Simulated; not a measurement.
Candidates (primitive cells; geometry: cell and atoms relaxed with PBEsol):
A. Cd₂SnO₄ (Pbam), a = 5.5708 Å, b = 9.9299 Å, c = 3.1993 Å, α = 90.00°, β = 90.00°, γ = 90.00°
B. KLuS$_{2}$ (R-3m), a = b = c = 7.581 Å, α = β = γ = 29.88°
C. CaCd₂As₂ (P-3m1), a = b = 4.3709 Å, c = 7.0824 Å, α = β = 90.00°, γ = 120.00°
D. MgS (Fm-3m), a = b = c = 3.6641 Å, α = β = γ = 60.00°
E. KCl (Fm-3m), a = b = c = 4.4144 Å, α = β = γ = 60.00°

**Question.** Rank these by band gap (lowest first), as PBEsol, rigid bands gives it.

**Answer.** C (0.28 eV), A (0.48 eV), B (2.10 eV), D (2.73 eV), E (5.10 eV)

Spin-orbit coupling is left out.

Formula and space group known from diffraction (Crystallography Open Database), not checked to be the room-temperature form: CaCd2As2 (P-3m1), Cd2SnO4 (Pbam), KLuS2 (R-3m).
